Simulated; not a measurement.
Results of revPBE (plane waves, PAW) for L1₂ (Cu3Au-type) Pt3Co.

Run with plane-wave cutoff 520 eV, 14×14×14 k mesh, Fermi–Dirac smearing 0.05 eV, spin-polarised with parallel moments, scalar-relativistic PAW data made under PBE.

Pressure at four volumes; x = ln(V/14.875 Å³). One pressure is withheld.

| V (Å³/atom) | x | P (GPa) |
|---|---|---|
| 13.983 | -0.0618 | ? |
| 14.280 | -0.0408 | 9.72 |
| 14.875 | 0.0000 | 0.01 |
| 15.768 | 0.0583 | -10.65 |

Question: Pass a parabola P(x) through the three rows shown, estimate the bulk modulus and its pressure derivative near zero pressure, and predict the withheld pressure.

Answer: Slopes between the rows: (0.01 − (9.72))/(0.0000 − (-0.0408)) = -237.99 and (-10.65 − (0.01))/(0.0583 − (0.0000)) = -182.85 GPa. Their difference over the span 0.0991 is c = 55.14/0.0991 = 556.4 GPa, so P(x) = 9.72 + (-237.99)(x − (-0.0408)) + 556.4 (x − (-0.0408))(x − (0.0000)). At the middle row B = −dP/dx = −[-237.99 + 556.4 × 0.0408] = 215.3 GPa, and B′ = dB/dP = 2c/B = 5.2. At x = -0.0618 the parabola gives 15.44 GPa; the run gives 15.58 GPa. The Birch–Murnaghan fit to the energies at all volumes has B0 = 213 GPa and B′ = 5.3.

Spin–orbit coupling is not included.

The program is an electronic-structure code.
